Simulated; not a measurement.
## TlCl: response to strain

The parent structure is TlCl in the CsCl type structure (space group Pm-3m, No. 221; a = 3.7692 Å). Axes: x, y, z lie along the cube axes.

Strains are applied to the cell and any free atomic positions relax.

All numbers come from PBEsol (plane waves to 420 eV, PAW, no spin-orbit coupling).

Notes on the quantities. energy relative to the base: free energy F.

| uniaxial strain ε_zz (%) | energy relative to the base (meV/atom) |
|---|---|
| -3 | 3.7 |
| -2.5 | 2.6 |
| -2 | ? |
| -1.5 | 0.9 |
| -1 | 0.4 |
| -0.5 | 0.1 |
| 0 | 0.0 |

Fit ΔE = Aε² + Bε³ (ε in %) to the rows shown and predict the withheld row.

Least squares on the printed values gives A = 0.406 and B = -0.0022 meV/atom (largest residual 0.0 meV/atom); this predicts 1.6 meV/atom, and the run gives 1.6 meV/atom, in agreement.

No phonon test of stability was made.

The program is an electronic-structure code.
